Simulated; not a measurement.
Take BP in the zinc blende structure (space group F-43m, No. 216; a = 4.536 Å) as the base. Axes: x, y, z lie along the cube axes.

Method: r2SCAN, PAW, cutoff 500 eV, no spin-orbit coupling, earlier PAW set.

For the base:

| Item | Value |
|---|---|
| Valley order | a point along ⟨100⟩, about 1.2 Å⁻¹ from Γ 1.41 eV |

The change: uniaxial stress, 1 GPa tension along z, with the cell and atoms free to relax against it.

Problem. Estimate the effect on the strain response.

Solution. The strain response (xx, yy, zz) comes out as (−0.05, −0.05, +0.30) %.

Problem. Estimate the effect on the valley order.

Solution. The valley order (the lowest conduction-band minima, energy above the VBM, named in the base's zone) goes from a point along ⟨100⟩, about 1.2 Å⁻¹ from Γ 1.41 eV to points along [100] and [010], equal by symmetry, about 1.2 Å⁻¹ from Γ 1.38 eV; the valley along [001], the tension axis, lies higher.

The levels and masses belong to the bands next to the band gap. Stability under load was not tested beyond the relaxation.
